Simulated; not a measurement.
Electronic density of states of amorphous In₃₈O₅₇H, density 6.26 g/cm³, on a 2×2×2 Γ-centred mesh with a Gaussian width of 0.1 eV; energies count from the Fermi level. Cell and mesh are small, so fine structure isn't converged. The zeros between -0.9 and -0.3 eV are no gap: a dispersive conduction band starts near -1.0 eV and runs up through the Fermi level, and the few k-points break it into separate peaks. The numbers are results of PBE, scalar-relativistic without spin-orbit coupling (plane waves to 420 eV, PAW), not measurements. Sampling: a 2×2×2 Γ-centred mesh; Fermi-Dirac width 0.02 eV; collinear spin, started from a total moment of 1 μB (the moments died out). The usual formal charges leave 1 electrons over, so the level spacing at the Fermi energy parts defect or band states and needn't be the band gap. The spare electrons fill defect levels or the bottom of the conduction band, and the levels at the Fermi energy are partly filled.

Preparation: random packing, an ab initio melt and quench, and a relaxation. It is a model cell: composition and starting density were chosen by hand, and all elements were melted together. No dispersion term was used. Its density started from a set value of 6.26 and ended at 6.26 g/cm³. The simulated quench (nominally 200 K/ps over its main leg) is rapid and tends to freeze in more defects than a deposited or slowly cooled glass has. One small periodic cell is one sample of the glass; other quenches scatter about these values. The volume was held where the preparation left it, at a PBE pressure of -0.5 GPa (tension). Stress components on the final sampling reach 0.7 GPa.

```json
[
 {"E - EF (eV)": "-12.00", "states/(eV atom)": "0.00"},
 {"E - EF (eV)": "-11.90", "states/(eV atom)": "0.00"},
 {"E - EF (eV)": "-11.80", "states/(eV atom)": "0.00"},
 {"E - EF (eV)": "-11.70", "states/(eV atom)": "0.00"},
 {"E - EF (eV)": "-11.60", "states/(eV atom)": "0.00"},
 {"E - EF (eV)": "-11.50", "states/(eV atom)": "0.00"},
 {"E - EF (eV)": "-11.40", "states/(eV atom)": "0.00"},
 {"E - EF (eV)": "-11.30", "states/(eV atom)": "0.00"},
 {"E - EF (eV)": "-11.20", "states/(eV atom)": "0.00"},
 {"E - EF (eV)": "-11.10", "states/(eV atom)": "0.00"},
 {"E - EF (eV)": "-11.00", "states/(eV atom)": "0.00"},
 {"E - EF (eV)": "-10.90", "states/(eV atom)": "0.00"},
 {"E - EF (eV)": "-10.80", "states/(eV atom)": "0.00"},
 {"E - EF (eV)": "-10.70", "states/(eV atom)": "0.00"},
 {"E - EF (eV)": "-10.60", "states/(eV atom)": "0.00"},
 {"E - EF (eV)": "-10.50", "states/(eV atom)": "0.00"},
 {"E - EF (eV)": "-10.40", "states/(eV atom)": "0.00"},
 {"E - EF (eV)": "-10.30", "states/(eV atom)": "0.00"},
 {"E - EF (eV)": "-10.20", "states/(eV atom)": "0.00"},
 {"E - EF (eV)": "-10.10", "states/(eV atom)": "0.00"},
 {"E - EF (eV)": "-10.00", "states/(eV atom)": "0.00"},
 {"E - EF (eV)": "-9.90", "states/(eV atom)": "0.00"},
 {"E - EF (eV)": "-9.80", "states/(eV atom)": "0.00"},
 {"E - EF (eV)": "-9.70", "states/(eV atom)": "0.00"},
 {"E - EF (eV)": "-9.60", "states/(eV atom)": "0.00"},
 {"E - EF (eV)": "-9.50", "states/(eV atom)": "0.00"},
 {"E - EF (eV)": "-9.40", "states/(eV atom)": "0.00"},
 {"E - EF (eV)": "-9.30", "states/(eV atom)": "0.00"},
 {"E - EF (eV)": "-9.20", "states/(eV atom)": "0.00"},
 {"E - EF (eV)": "-9.10", "states/(eV atom)": "0.00"},
 {"E - EF (eV)": "-9.00", "states/(eV atom)": "0.00"},
 {"E - EF (eV)": "-8.90", "states/(eV atom)": "0.00"},
 {"E - EF (eV)": "-8.80", "states/(eV atom)": "0.00"},
 {"E - EF (eV)": "-8.70", "states/(eV atom)": "0.00"},
 {"E - EF (eV)": "-8.60", "states/(eV atom)": "0.00"},
 {"E - EF (eV)": "-8.50", "states/(eV atom)": "0.00"},
 {"E - EF (eV)": "-8.40", "states/(eV atom)": "0.00"},
 {"E - EF (eV)": "-8.30", "states/(eV atom)": "0.00"},
 {"E - EF (eV)": "-8.20", "states/(eV atom)": "0.00"},
 {"E - EF (eV)": "-8.10", "states/(eV atom)": "0.00"},
 {"E - EF (eV)": "-8.00", "states/(eV atom)": "0.00"},
 {"E - EF (eV)": "-7.90", "states/(eV atom)": "0.00"},
 {"E - EF (eV)": "-7.80", "states/(eV atom)": "0.02"},
 {"E - EF (eV)": "-7.70", "states/(eV atom)": "0.09"},
 {"E - EF (eV)": "-7.60", "states/(eV atom)": "0.09"},
 {"E - EF (eV)": "-7.50", "states/(eV atom)": "0.01"},
 {"E - EF (eV)": "-7.40", "states/(eV atom)": "0.00"},
 {"E - EF (eV)": "-7.30", "states/(eV atom)": "0.00"},
 {"E - EF (eV)": "-7.20", "states/(eV atom)": "0.00"},
 {"E - EF (eV)": "-7.10", "states/(eV atom)": "0.03"},
 {"E - EF (eV)": "-7.00", "states/(eV atom)": "0.18"},
 {"E - EF (eV)": "-6.90", "states/(eV atom)": "0.37"},
 {"E - EF (eV)": "-6.80", "states/(eV atom)": "0.41"},
 {"E - EF (eV)": "-6.70", "states/(eV atom)": "0.44"},
 {"E - EF (eV)": "-6.60", "states/(eV atom)": "0.46"},
 {"E - EF (eV)": "-6.50", "states/(eV atom)": "0.48"},
 {"E - EF (eV)": "-6.40", "states/(eV atom)": "0.46"},
 {"E - EF (eV)": "-6.30", "states/(eV atom)": "0.44"},
 {"E - EF (eV)": "-6.20", "states/(eV atom)": "0.49"},
 {"E - EF (eV)": "-6.10", "states/(eV atom)": "0.50"},
 {"E - EF (eV)": "-6.00", "states/(eV atom)": "0.45"},
 {"E - EF (eV)": "-5.90", "states/(eV atom)": "0.40"},
 {"E - EF (eV)": "-5.80", "states/(eV atom)": "0.36"},
 {"E - EF (eV)": "-5.70", "states/(eV atom)": "0.33"},
 {"E - EF (eV)": "-5.60", "states/(eV atom)": "0.28"},
 {"E - EF (eV)": "-5.50", "states/(eV atom)": "0.31"},
 {"E - EF (eV)": "-5.40", "states/(eV atom)": "0.35"},
 {"E - EF (eV)": "-5.30", "states/(eV atom)": "0.34"},
 {"E - EF (eV)": "-5.20", "states/(eV atom)": "0.36"},
 {"E - EF (eV)": "-5.10", "states/(eV atom)": "0.43"},
 {"E - EF (eV)": "-5.00", "states/(eV atom)": "0.49"},
 {"E - EF (eV)": "-4.90", "states/(eV atom)": "0.54"},
 {"E - EF (eV)": "-4.80", "states/(eV atom)": "0.59"},
 {"E - EF (eV)": "-4.70", "states/(eV atom)": "0.59"},
 {"E - EF (eV)": "-4.60", "states/(eV atom)": "0.57"},
 {"E - EF (eV)": "-4.50", "states/(eV atom)": "0.58"},
 {"E - EF (eV)": "-4.40", "states/(eV atom)": "0.60"},
 {"E - EF (eV)": "-4.30", "states/(eV atom)": "0.59"},
 {"E - EF (eV)": "-4.20", "states/(eV atom)": "0.62"},
 {"E - EF (eV)": "-4.10", "states/(eV atom)": "0.70"},
 {"E - EF (eV)": "-4.00", "states/(eV atom)": "0.68"},
 {"E - EF (eV)": "-3.90", "states/(eV atom)": "0.67"},
 {"E - EF (eV)": "-3.80", "states/(eV atom)": "0.72"},
 {"E - EF (eV)": "-3.70", "states/(eV atom)": "0.75"},
 {"E - EF (eV)": "-3.60", "states/(eV atom)": "0.75"},
 {"E - EF (eV)": "-3.50", "states/(eV atom)": "0.72"},
 {"E - EF (eV)": "-3.40", "states/(eV atom)": "0.71"},
 {"E - EF (eV)": "-3.30", "states/(eV atom)": "0.75"},
 {"E - EF (eV)": "-3.20", "states/(eV atom)": "0.76"},
 {"E - EF (eV)": "-3.10", "states/(eV atom)": "0.79"},
 {"E - EF (eV)": "-3.00", "states/(eV atom)": "0.84"},
 {"E - EF (eV)": "-2.90", "states/(eV atom)": "0.86"},
 {"E - EF (eV)": "-2.80", "states/(eV atom)": "0.88"},
 {"E - EF (eV)": "-2.70", "states/(eV atom)": "0.90"},
 {"E - EF (eV)": "-2.60", "states/(eV atom)": "0.90"},
 {"E - EF (eV)": "-2.50", "states/(eV atom)": "0.91"},
 {"E - EF (eV)": "-2.40", "states/(eV atom)": "0.99"},
 {"E - EF (eV)": "-2.30", "states/(eV atom)": "1.09"},
 {"E - EF (eV)": "-2.20", "states/(eV atom)": "1.16"},
 {"E - EF (eV)": "-2.10", "states/(eV atom)": "1.13"},
 {"E - EF (eV)": "-2.00", "states/(eV atom)": "1.09"},
 {"E - EF (eV)": "-1.90", "states/(eV atom)": "1.07"},
 {"E - EF (eV)": "-1.80", "states/(eV atom)": "0.89"},
 {"E - EF (eV)": "-1.70", "states/(eV atom)": "0.68"},
 {"E - EF (eV)": "-1.60", "states/(eV atom)": "0.46"},
 {"E - EF (eV)": "-1.50", "states/(eV atom)": "0.33"},
 {"E - EF (eV)": "-1.40", "states/(eV atom)": "0.14"},
 {"E - EF (eV)": "-1.30", "states/(eV atom)": "0.02"},
 {"E - EF (eV)": "-1.20", "states/(eV atom)": "0.00"},
 {"E - EF (eV)": "-1.10", "states/(eV atom)": "0.01"},
 {"E - EF (eV)": "-1.00", "states/(eV atom)": "0.01"},
 {"E - EF (eV)": "-0.90", "states/(eV atom)": "0.00"},
 {"E - EF (eV)": "-0.80", "states/(eV atom)": "0.00"},
 {"E - EF (eV)": "-0.70", "states/(eV atom)": "0.00"},
 {"E - EF (eV)": "-0.60", "states/(eV atom)": "0.00"},
 {"E - EF (eV)": "-0.50", "states/(eV atom)": "0.00"},
 {"E - EF (eV)": "-0.40", "states/(eV atom)": "0.00"},
 {"E - EF (eV)": "-0.30", "states/(eV atom)": "0.00"},
 {"E - EF (eV)": "-0.20", "states/(eV atom)": "0.01"},
 {"E - EF (eV)": "-0.10", "states/(eV atom)": "0.04"},
 {"E - EF (eV)": "0.00", "states/(eV atom)": "0.06"},
 {"E - EF (eV)": "0.10", "states/(eV atom)": "0.04"},
 {"E - EF (eV)": "0.20", "states/(eV atom)": "0.01"},
 {"E - EF (eV)": "0.30", "states/(eV atom)": "0.00"},
 {"E - EF (eV)": "0.40", "states/(eV atom)": "0.02"},
 {"E - EF (eV)": "0.50", "states/(eV atom)": "0.05"},
 {"E - EF (eV)": "0.60", "states/(eV atom)": "0.07"},
 {"E - EF (eV)": "0.70", "states/(eV atom)": "0.09"},
 {"E - EF (eV)": "0.80", "states/(eV atom)": "0.07"},
 {"E - EF (eV)": "0.90", "states/(eV atom)": "0.04"},
 {"E - EF (eV)": "1.00", "states/(eV atom)": "0.02"},
 {"E - EF (eV)": "1.10", "states/(eV atom)": "0.04"},
 {"E - EF (eV)": "1.20", "states/(eV atom)": "0.06"},
 {"E - EF (eV)": "1.30", "states/(eV atom)": "0.06"},
 {"E - EF (eV)": "1.40", "states/(eV atom)": "0.07"},
 {"E - EF (eV)": "1.50", "states/(eV atom)": "0.07"},
 {"E - EF (eV)": "1.60", "states/(eV atom)": "0.07"},
 {"E - EF (eV)": "1.70", "states/(eV atom)": "0.11"},
 {"E - EF (eV)": "1.80", "states/(eV atom)": "0.16"},
 {"E - EF (eV)": "1.90", "states/(eV atom)": "0.17"},
 {"E - EF (eV)": "2.00", "states/(eV atom)": "0.17"},
 {"E - EF (eV)": "2.10", "states/(eV atom)": "0.17"},
 {"E - EF (eV)": "2.20", "states/(eV atom)": "0.16"},
 {"E - EF (eV)": "2.30", "states/(eV atom)": "0.13"},
 {"E - EF (eV)": "2.40", "states/(eV atom)": "0.14"},
 {"E - EF (eV)": "2.50", "states/(eV atom)": "0.17"},
 {"E - EF (eV)": "2.60", "states/(eV atom)": "0.19"},
 {"E - EF (eV)": "2.70", "states/(eV atom)": "0.20"},
 {"E - EF (eV)": "2.80", "states/(eV atom)": "0.22"},
 {"E - EF (eV)": "2.90", "states/(eV atom)": "0.26"},
 {"E - EF (eV)": "3.00", "states/(eV atom)": "0.29"},
 {"E - EF (eV)": "3.10", "states/(eV atom)": "0.30"},
 {"E - EF (eV)": "3.20", "states/(eV atom)": "0.31"},
 {"E - EF (eV)": "3.30", "states/(eV atom)": "0.34"},
 {"E - EF (eV)": "3.40", "states/(eV atom)": "0.38"},
 {"E - EF (eV)": "3.50", "states/(eV atom)": "0.39"},
 {"E - EF (eV)": "3.60", "states/(eV atom)": "0.38"},
 {"E - EF (eV)": "3.70", "states/(eV atom)": "0.37"},
 {"E - EF (eV)": "3.80", "states/(eV atom)": "0.32"},
 {"E - EF (eV)": "3.90", "states/(eV atom)": "0.32"},
 {"E - EF (eV)": "4.00", "states/(eV atom)": "0.33"},
 {"E - EF (eV)": "4.10", "states/(eV atom)": "0.32"},
 {"E - EF (eV)": "4.20", "states/(eV atom)": "0.30"},
 {"E - EF (eV)": "4.30", "states/(eV atom)": "0.26"},
 {"E - EF (eV)": "4.40", "states/(eV atom)": "0.22"},
 {"E - EF (eV)": "4.50", "states/(eV atom)": "0.22"},
 {"E - EF (eV)": "4.60", "states/(eV atom)": "0.29"},
 {"E - EF (eV)": "4.70", "states/(eV atom)": "0.29"},
 {"E - EF (eV)": "4.80", "states/(eV atom)": "0.25"},
 {"E - EF (eV)": "4.90", "states/(eV atom)": "0.24"},
 {"E - EF (eV)": "5.00", "states/(eV atom)": "0.28"},
 {"E - EF (eV)": "5.10", "states/(eV atom)": "0.29"},
 {"E - EF (eV)": "5.20", "states/(eV atom)": "0.31"},
 {"E - EF (eV)": "5.30", "states/(eV atom)": "0.33"},
 {"E - EF (eV)": "5.40", "states/(eV atom)": "0.30"},
 {"E - EF (eV)": "5.50", "states/(eV atom)": "0.29"},
 {"E - EF (eV)": "5.60", "states/(eV atom)": "0.29"},
 {"E - EF (eV)": "5.70", "states/(eV atom)": "0.29"},
 {"E - EF (eV)": "5.80", "states/(eV atom)": "0.33"},
 {"E - EF (eV)": "5.90", "states/(eV atom)": "0.35"},
 {"E - EF (eV)": "6.00", "states/(eV atom)": "0.30"},
 {"E - EF (eV)": "6.10", "states/(eV atom)": "0.30"}
]
```
